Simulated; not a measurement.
Starting structure for Al on the 1x1 (110) surface of bcc Mo, one in a 2x2 cell, started at the site 'hollow Mo-Mo-Mo'.

```yaml
crystal:
  lattice:
    - [5.47470, 0.00000, 0.00000]
    - [-1.82490, 5.16159, 0.00000]
    - [0.00000, 0.00000, 26.00000]
  atoms:
    - { symbol: Mo, position: [0.25000, 0.25000, 0.37429] }
    - { symbol: Mo, position: [0.25000, 0.75000, 0.37429] }
    - { symbol: Mo, position: [0.75000, 0.25000, 0.37429] }
    - { symbol: Mo, position: [0.75000, 0.75000, 0.37429] }
    - { symbol: Mo, position: [0.00000, 0.00000, 0.45665] }
    - { symbol: Mo, position: [0.00000, 0.50000, 0.45665] }
    - { symbol: Mo, position: [0.50000, 0.00000, 0.45665] }
    - { symbol: Mo, position: [0.50000, 0.50000, 0.45665] }
    - { symbol: Mo, position: [0.25000, 0.25000, 0.54335] }
    - { symbol: Mo, position: [0.25000, 0.75000, 0.54335] }
    - { symbol: Mo, position: [0.75000, 0.25000, 0.54335] }
    - { symbol: Mo, position: [0.75000, 0.75000, 0.54335] }
    - { symbol: Mo, position: [0.00000, 0.00000, 0.62571] }
    - { symbol: Mo, position: [0.00000, 0.50000, 0.62571] }
    - { symbol: Mo, position: [0.50000, 0.00000, 0.62571] }
    - { symbol: Mo, position: [0.50000, 0.50000, 0.62571] }
    - { symbol: Al, position: [0.18750, 0.31250, 0.71340] }
```

These are PBE (plane waves to 420 eV, PAW) values and carry that method's errors.

Set-up: 17 atoms, 6.5 Å thick at the start under the adsorbate (thin: gaps and levels are the slab's own); mesh 6x6x1; 0.1 eV smearing; dipole correction on; 8 atoms held, the rest relaxed; start symmetry kept, larger cells not searched; no spin, no spin-orbit, no U, no dispersion correction. Held atoms (counted from 1): 1, 2, 3, 4, 5, 6, 7, 8.

### Question
Which atoms move most when this structure relaxes, how far, and what energy is gained?

### Answer
the energy falls by 0.35 eV. At the end it is bonded to 4 Mo. In PBE it is, or lies within 0.03 eV of, the lowest of the starts that converged. Moves over a fifth of the largest (Å, atoms counted from 1):

```csv
atom,Δx,Δy,Δz
Al17,0.45,-0.32,-0.29
```

Path of the relaxation:

```tsv
step	E − E_final (eV)	largest force component (eV/Å)
1	0.348	1.100
2	0.139	0.560
3	0.050	0.275
4	0.007	0.094
5	0.000	0.034
6	0.000	0.004
```
